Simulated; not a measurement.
The reference is K2Sn2O3 (space group R-3m, No. 166; a = 6.022 Å, c = 14.089 Å (hexagonal axes)).

One thing is altered: an isotropic linear strain of −2.50 %; the atoms relax in the strained cell.

Levels (PAW): PBEsol (420 eV, no spin-orbit coupling); r2SCAN (500 eV, without spin-orbit coupling).

The geometry is relaxed with PBEsol.

PBEsol band gap: 0.73 eV
PBEsol gap character: direct at Γ
PBEsol pressure: 2.85 GPa

With r2SCAN at the same geometry, the band gap grows by 0.33 eV to 1.06 eV; the gap character stays direct at Γ; the pressure increases by 0.22 GPa (2.85 GPa → 3.07 GPa).

Single points use the geometry relaxed with PBEsol. Their cutoffs differ, which shifts pressures a little. Gaps are Kohn–Sham eigenvalue differences; semilocal functionals usually give less than the measured gap. No phonon test of stability was made.
